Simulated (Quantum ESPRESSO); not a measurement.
## Input and output of a self-consistent single point for Ni6OF11 (P1, 18 atoms in the cell) (Quantum ESPRESSO)

Method of the run: PBEsol, PSlibrary PAW (PBE) pseudopotentials (plane waves; Quantum ESPRESSO).

This input was run:

```fortran
&control
  calculation = 'scf',
  prefix = 'scf',
  outdir = './tmp',
  pseudo_dir = './',
  tprnfor = .true.,
  tstress = .true.,
/
&system
  ibrav = 0,
  nat = 18,
  ntyp = 3,
  ecutwfc = 55,
  ecutrho = 330,
  occupations = 'smearing',
  smearing = 'gauss',
  degauss = 0.00147,
  nspin = 2,
  starting_magnetization(1) = 0.200,
  input_dft = 'pbesol',
/
&electrons
  conv_thr = 1.0d-10,
  mixing_beta = 0.3,
/
ATOMIC_SPECIES
Ni    58.6934  Ni.pbe-n-kjpaw_psl.1.0.0.UPF
O     15.9990  O.pbe-n-kjpaw_psl.0.1.UPF
F     18.9984  F.pbe-n-kjpaw_psl.1.0.0.UPF
ATOMIC_POSITIONS angstrom
Ni    2.4271057743    3.2195286605    7.6235106477
Ni    2.3220357718    1.0915264524    2.5608796855
Ni    2.3714717284    4.9342737527    5.0931513181
Ni    0.0575372233    3.8492378647    2.5341074435
Ni    4.6282866434    2.1782686837    5.1505969002
Ni    4.6407399174    0.5167200619    7.6400329456
O     3.7725001780    2.0751364556    6.8779419540
F     3.7672488370    3.7719898008    4.3195865085
F     3.7650240601    5.4596596702    1.7782888058
F     3.2926227536    4.8543542901    6.8687628996
F     3.2409898125    2.6924624510    1.7837962384
F     3.2526190224    0.9902083262    4.3232581303
F     1.4591195176    5.0235814566    3.3160863862
F     1.4629519542    3.3353328910    5.8737534027
F     1.4155017369    1.1765420926    0.7799136555
F     0.9540741371    0.5667534474    5.8713821470
F     0.9248430066    2.2513431945    3.3586924971
F     0.9500973076    3.9420796399    0.7383019422
K_POINTS automatic
3 3 2  0 0 0
CELL_PARAMETERS angstrom
   4.6225960000     0.0000000000     0.0000000000
   0.0412090000     5.5436240000     0.0000000000
   0.0439970000     0.4808200000     7.6492120000
```

The program printed (abridged):

```
     file Ni.pbe-n-kjpaw_psl.1.0.0.UPF: wavefunction(s)  4S 3D renormalized
     file O.pbe-n-kjpaw_psl.0.1.UPF: wavefunction(s)  2P renormalized
     file F.pbe-n-kjpaw_psl.1.0.0.UPF: wavefunction(s)  2S 2P renormalized
     G-vector sticks info
     --------------------
     sticks:   dense  smooth     PW     G-vecs:    dense   smooth      PW
     Sum        2415    1605    439               133931    72887   10591

     bravais-lattice index     =            0
     lattice parameter (alat)  =       8.7354  a.u.
     unit-cell volume          =    1322.7964 (a.u.)^3
     number of atoms/cell      =           18
     number of atomic types    =            3
     number of electrons       =       143.00
     number of Kohn-Sham states=           86
     kinetic-energy cutoff     =      55.0000  Ry
     charge density cutoff     =     330.0000  Ry
     scf convergence threshold =      1.0E-10
     mixing beta               =       0.3000
     number of iterations used =            8  plain     mixing
     Exchange-correlation= PBESOL
                           (   1   4  10   8   0   0   0)

     crystal axes: (cart. coord. in units of alat)
               a(1) = (   1.000000   0.000000   0.000000 )
               a(2) = (   0.008915   1.199245   0.000000 )
               a(3) = (   0.009518   0.104015   1.654744 )

     reciprocal axes: (cart. coord. in units 2 pi/alat)
               b(1) = (  1.000000 -0.007434 -0.005285 )
               b(2) = (  0.000000  0.833858 -0.052415 )
               b(3) = (  0.000000  0.000000  0.604323 )

     ./Ni.pbe-n-kjpaw_psl.1.0.0.UPF
     Pseudo is Projector augmented-wave + core cor, Zval = 10.0
     Shape of augmentation charge: PSQ
     Using radial grid of 1195 points,  6 beta functions with:
     Q(r) pseudized with 0 coefficients

     ./O.pbe-n-kjpaw_psl.0.1.UPF
     Pseudo is Projector augmented-wave + core cor, Zval =  6.0
     Shape of augmentation charge: BESSEL
   [... lines left out ...]
        18        F      tau(  18) = (   0.2055333   0.8527848   0.1597159  )

     number of k points=    10  Gaussian smearing, width (Ry)=  0.0015
                       cart. coord. in units 2pi/alat
        k(    1) = (   0.0000000   0.0000000   0.0000000), wk =   0.0555556
        k(    2) = (   0.0000000   0.0000000  -0.3021616), wk =   0.0555556
        k(    3) = (   0.0000000   0.2779527  -0.0174718), wk =   0.1111111
        k(    4) = (   0.0000000   0.2779527  -0.3196333), wk =   0.1111111
        k(    5) = (   0.3333333  -0.0024779  -0.0017615), wk =   0.1111111
        k(    6) = (   0.3333333  -0.0024779  -0.3039231), wk =   0.1111111
        k(    7) = (   0.3333333   0.2754749  -0.0192333), wk =   0.1111111
        k(    8) = (   0.3333333   0.2754749  -0.3213949), wk =   0.1111111
        k(    9) = (   0.3333333  -0.2804306   0.0157102), wk =   0.1111111
        k(   10) = (   0.3333333  -0.2804306  -0.2864513), wk =   0.1111111

     Dense  grid:   133931 G-vectors     FFT dimensions: (  54,  64,  90)

     Smooth grid:    72887 G-vectors     FFT dimensions: (  45,  50,  72)

     Initial potential from superposition of free atoms

     starting charge     142.9985, renormalised to     143.0000
     Self-consistent Calculation

     iteration #  1     ecut=    55.00 Ry     beta= 0.30
     Davidson diagonalization with overlap
     ethr =  1.00E-02,  avg # of iterations =  2.2

     Threshold (ethr) on eigenvalues was too large:
     Diagonalizing with lowered threshold

     Davidson diagonalization with overlap
     ethr =  9.81E-04,  avg # of iterations =  1.0

     total energy              =   -1786.50954543 Ry
     estimated scf accuracy    <       1.36247708 Ry

     total magnetization       =    12.23 Bohr mag/cell
     absolute magnetization    =    12.23 Bohr mag/cell

     iteration #  2     ecut=    55.00 Ry     beta= 0.30
     Davidson diagonalization with overlap
     ethr =  9.53E-04,  avg # of iterations =  2.0

     total energy              =   -1786.42827242 Ry
     estimated scf accuracy    <       1.92329691 Ry

     total magnetization       =     9.19 Bohr mag/cell
     absolute magnetization    =     9.27 Bohr mag/cell

     iteration #  3     ecut=    55.00 Ry     beta= 0.30
     Davidson diagonalization with overlap
   [... lines left out ...]
     atom   1 (R=0.171)  charge=  7.2876  magn=  1.7384
     atom   2 (R=0.171)  charge=  7.3187  magn=  1.6502
     atom   3 (R=0.171)  charge=  7.3188  magn=  1.6551
     atom   4 (R=0.171)  charge=  7.3170  magn=  1.6489
     atom   5 (R=0.171)  charge=  7.2932  magn=  1.7259
     atom   6 (R=0.171)  charge=  7.2931  magn=  1.7232
     atom   7 (R=0.171)  charge=  5.1695  magn=  0.6713
     atom   8 (R=0.176)  charge=  6.4503  magn=  0.1453
     atom   9 (R=0.176)  charge=  6.4481  magn=  0.1442
     atom  10 (R=0.176)  charge=  6.4455  magn=  0.1560
     atom  11 (R=0.176)  charge=  6.4451  magn=  0.1464
     atom  12 (R=0.176)  charge=  6.4467  magn=  0.1478
     atom  13 (R=0.176)  charge=  6.4485  magn=  0.1396
     atom  14 (R=0.176)  charge=  6.4455  magn=  0.1561
     atom  15 (R=0.176)  charge=  6.4434  magn=  0.1541
     atom  16 (R=0.176)  charge=  6.4498  magn=  0.1513
     atom  17 (R=0.176)  charge=  6.4489  magn=  0.1348
     atom  18 (R=0.176)  charge=  6.4402  magn=  0.1315
     End of self-consistent calculation

 ------ SPIN UP ------------

          k = 0.0000 0.0000 0.0000 (  9093 PWs)   bands (ev):

   -18.1307 -17.7005 -17.6491 -17.4934 -17.4208 -17.3341 -17.3281 -17.3163
   -17.3075 -17.2870 -17.2221 -12.0691  -2.2396  -1.2899  -1.2438  -1.1226
    -0.8044  -0.7701  -0.7212  -0.6686  -0.6143  -0.5247  -0.4685  -0.4163
    -0.2902  -0.2714  -0.2323  -0.1359  -0.0261   0.2621   0.3227   0.3779
     0.4756   0.5122   0.7757   0.9444   1.0112   1.1724   1.4926   1.5338
     1.7638   1.8335   2.0575   2.1639   2.2298   2.4243   2.4780   2.9779
     3.2982   3.4120   3.5064   3.5617   3.5749   3.7076   3.7622   3.8101
     3.8411   3.9068   3.9394   4.0007   4.0183   4.1063   4.1615   4.1902
     4.2602   4.3777   4.4247   4.5324   4.6271   4.6975   4.8723   5.0099
     5.1209   5.1771   5.4274   5.5246   5.7074   6.0337   9.0135  12.6107
    12.6580  14.5119  14.5192  14.6451  14.8583  15.6851

          k = 0.0000 0.0000-0.3022 (  9128 PWs)   bands (ev):

   -18.0464 -17.9224 -17.4850 -17.4759 -17.4105 -17.3628 -17.3521 -17.3374
   -17.3058 -17.2757 -17.2152 -12.0685  -1.9484  -1.8467  -1.2153  -1.1674
    -1.0875  -1.0106  -0.5925  -0.5524  -0.4973  -0.4567  -0.4133  -0.4021
    -0.2682  -0.1831  -0.0088   0.0562   0.1485   0.1923   0.3822   0.4690
     0.5201   0.5594   0.7172   0.8167   1.0243   1.1733   1.3054   1.4772
     1.8340   1.9040   1.9475   2.0158   2.2008   2.2310   2.4712   2.9297
     3.3894   3.4337   3.4828   3.5926   3.6289   3.6601   3.6981   3.8075
     3.8290   3.9288   3.9679   3.9901   4.0319   4.0673   4.1371   4.2066
     4.2405   4.3612   4.5621   4.6856   4.7129   4.7991   4.8133   4.8953
     4.9794   5.1739   5.4930   5.5682   5.6217   5.9761  10.0758  10.3453
    14.5322  14.5834  14.9548  15.0374  15.2478  15.3024

   [... 8 blocks of this kind left out ...]

 ------ SPIN DOWN ----------

          k = 0.0000 0.0000 0.0000 (  9093 PWs)   bands (ev):

   -17.8648 -17.4288 -17.3669 -17.2194 -17.1391 -17.0546 -17.0503 -17.0273
   -17.0093 -16.9912 -16.9551 -10.8833  -1.8724  -0.8836  -0.7947  -0.4026
   [... lines left out ...]
     the Fermi energy is     6.1232 ev
!    total energy              =   -1786.81826022 Ry
     total magnetization       =    13.00 Bohr mag/cell
     absolute magnetization    =    13.11 Bohr mag/cell
   [... lines left out ...]
     atom    6 type  1   force =    -0.01848292    0.03456566   -0.01556432
     atom    7 type  2   force =     0.00661101   -0.00509741   -0.00397235
     atom    8 type  3   force =    -0.00013462    0.00120650   -0.00201312
     atom    9 type  3   force =     0.00064117   -0.00169476    0.00127827
     atom   10 type  3   force =    -0.00078094   -0.00101711    0.00046663
     atom   11 type  3   force =    -0.00122804    0.00197597    0.00298872
     atom   12 type  3   force =    -0.00012214   -0.00095190   -0.00353521
     atom   13 type  3   force =    -0.00027324   -0.00077958   -0.00008302
     atom   14 type  3   force =     0.00041323    0.00354616   -0.00370377
     atom   15 type  3   force =     0.00019348   -0.00101837    0.00511696
     atom   16 type  3   force =     0.00242958   -0.00326538   -0.00200061
     atom   17 type  3   force =     0.00202756   -0.00000817   -0.00346871
     atom   18 type  3   force =    -0.00042159   -0.00020035    0.00356582

     Total force =     0.074960     Total SCF correction =     0.000010

          total   stress  (Ry/bohr**3)                   (kbar)     P=      -11.35
  -0.00008108   0.00006262   0.00004066          -11.93        9.21        5.98
   0.00006262  -0.00007984  -0.00000930            9.21      -11.75       -1.37
   0.00004066  -0.00000930  -0.00007047            5.98       -1.37      -10.37

   JOB DONE.
```

The run converged in 28 iterations.

The starting cell comes from a database of computed structures (which also holds hypothetical and non-ambient phases and stackings), without a prior relaxation at this level. Its lattice was rescaled by a random factor within 2.5 % of one. The magnetic order is the one reached from the typed start; others were not searched systematically. Forces in this geometry exceed 1 eV/Å.

Cost on one core of a shared machine: roughly 20 min.
